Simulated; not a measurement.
Time series of an NVE run of TiC (rock salt; ideal stoichiometry), cell Ti32C32, started from the crystal [in the run: it stayed crystalline; density 4.58 g/cm³, volume +7 % from the start crystal's; the mean static stress has diagonal components 0.8 GPa apart and shear components of up to 1.3 GPa, which a cubic crystal in a cubic cell doesn't have: they come from the single k-point and the short run]. Calculation: PBE (plane waves, PAW) at one k-point, (¼, ¼, ¼). Free energies are counted from the first row's. On the run's last frame a denser k-mesh moved the forces by 0.112 eV/Å rms, the static pressure by -0.22 GPa and the free energy by -8 meV/atom, which is about how far such values are converged.

| t (fs) | F − F0 (eV) | E_kin (eV) | P (GPa) |
|---|---|---|---|
| 0.0 | 0.000 | 19.857 | -0.55 |
| 36.0 | 3.143 | 16.720 | -0.14 |
| 72.0 | 1.394 | 18.468 | 0.36 |
| 108.0 | 0.908 | 18.949 | 0.66 |
| 144.0 | 2.064 | 17.797 | 0.46 |
| 180.0 | 3.025 | 16.838 | -0.48 |
| 216.0 | 2.000 | 17.863 | 0.59 |
| 252.0 | 4.569 | 15.294 | 0.80 |
| 288.0 | 1.457 | 18.405 | -0.24 |
| 324.0 | 2.045 | 17.815 | 0.58 |
| 360.0 | -1.439 | 21.293 | -1.17 |
| 396.0 | 3.287 | 16.578 | 0.34 |
| 432.0 | 1.514 | 18.345 | -0.34 |
| 468.0 | 1.661 | 18.198 | 0.06 |
| 504.0 | 2.457 | 17.402 | 0.04 |
| 540.0 | 1.183 | 18.678 | -1.19 |
| 576.0 | 0.647 | 19.209 | -1.27 |
| 612.0 | -0.202 | 20.060 | -0.14 |
| 648.0 | 3.867 | 15.996 | 0.59 |
| 684.0 | 0.493 | 19.365 | -1.54 |
| 720.0 | 1.608 | 18.251 | -0.57 |
| 756.0 | 1.602 | 18.259 | 0.25 |
| 792.0 | 2.571 | 17.291 | -0.47 |
| 828.0 | -0.046 | 19.900 | -0.28 |
| 864.0 | 2.762 | 17.100 | -0.32 |
| 900.0 | 0.535 | 19.322 | -0.36 |
| 936.0 | 1.942 | 17.917 | -0.29 |
| 972.0 | 1.794 | 18.069 | -1.48 |
| 1008.0 | 1.835 | 18.025 | -0.38 |
| 1044.0 | 2.502 | 17.358 | 1.39 |
| 1080.0 | 1.056 | 18.806 | 0.41 |
| 1116.0 | 2.126 | 17.732 | -1.80 |
| 1152.0 | 0.679 | 19.180 | -0.50 |
| 1188.0 | -1.958 | 21.810 | -0.19 |
| 1224.0 | 1.844 | 18.018 | -0.72 |
| 1260.0 | 3.180 | 16.684 | -0.43 |
| 1296.0 | 0.189 | 19.669 | -0.57 |
| 1332.0 | 1.200 | 18.659 | 0.18 |
| 1368.0 | 2.906 | 16.958 | -0.30 |
| 1404.0 | 1.492 | 18.368 | -0.79 |
| 1440.0 | -2.128 | 21.979 | -0.70 |
| 1476.0 | 1.820 | 18.041 | -0.20 |
| 1512.0 | 1.091 | 18.769 | -1.24 |
| 1548.0 | 1.600 | 18.260 | 0.43 |
| 1584.0 | 2.420 | 17.440 | 0.81 |
| 1620.0 | 1.138 | 18.723 | 0.90 |
| 1656.0 | 2.563 | 17.297 | -1.32 |
| 1692.0 | 1.253 | 18.605 | 0.36 |
| 1728.0 | 2.972 | 16.890 | 1.50 |
| 1764.0 | 1.533 | 18.327 | 0.19 |
| 1800.0 | 2.752 | 17.107 | 0.38 |
| 1836.0 | 1.650 | 18.210 | -1.86 |
| 1872.0 | 3.020 | 16.840 | 0.48 |
| 1908.0 | 0.304 | 19.555 | 0.39 |
| 1944.0 | 4.639 | 15.227 | -0.14 |

### Question
Estimate the mean temperature and pressure of the run and judge its energy conservation.

### Answer
With 3N − 3 = 189 degrees of freedom, T = 2⟨E_kin⟩/((3N − 3)k_B) = 2229 ± 4 K over all steps; mean pressure -0.19 ± 0.08 GPa; F + E_kin drifts by 0.00 meV/atom per ps, negligible against the kinetic energy.
